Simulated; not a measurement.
Base system: RhB in the NiAs type structure (space group P6_3/mmc, No. 194; a = 3.3566 Å, c = 4.0844 Å; a cell from a computed database, its experimental status unchecked; relaxed with 0.1 eV smearing). Axes: x lies along a and z along c of the hexagonal cell.

The values are results of plane-wave PAW DFT at the PBEsol level (unnamed code 420 eV), no SOC, not measurements.

Now apply this change: the cell is stretched by 2.17 % along z with no lateral relaxation, atoms relaxed at fixed cell.

Q: How does this affect the energy relative to the base?

A: The energy goes up by 4.7 meV/atom.

Q: What happens to the stress?

A: The stress (xx, yy, zz, yz, xz, xy; compression positive) comes out as (-5.3, -5.3, -6.8, 0.0, 0.0, 0.0) GPa.

The cells carry an imposed strain or load. No phonon test of stability was made. All final runs are without spin polarisation.
